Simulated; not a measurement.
The parent structure is Ge2Sb2Te5 in the Kooi stacking (layers Te–Sb–Te–Ge–Te–Ge–Te–Sb–Te; space group P-3m1, No. 164; a = 4.2933 Å, c = 17.6342 Å).

All numbers come from an electronic-structure code, PBE without a dispersion correction (which can matter across the van der Waals gap), PAW, cutoff 420 eV, without spin-orbit coupling.

Before the change:

```
Item         Value
--------  --------
Pressure  0.00 GPa
```

Perturbation: the cell is scaled by 1.0142 in all directions; the atoms relax in the strained cell.

Estimate the electron mass in the strained cell, and the effect on the energy relative to the base and the pressure.

The electron mass comes out as 0.78 mₑ along c, 0.10 mₑ across (at Γ, where the conduction-band minimum now lies; before the change it lay off Γ, on the line to K); the energy increases by 3.9 meV/atom; the pressure (mean of the normal stresses, compression positive) goes from zero to -0.86 GPa.

Spin-orbit coupling, missing from the scalar runs, can matter with Sb and Te. The levels and masses belong to the bands next to the band gap. Masses are band curvatures over ±0.01 Å⁻¹ around the edge. Whether these cells are dynamically stable was not tested.
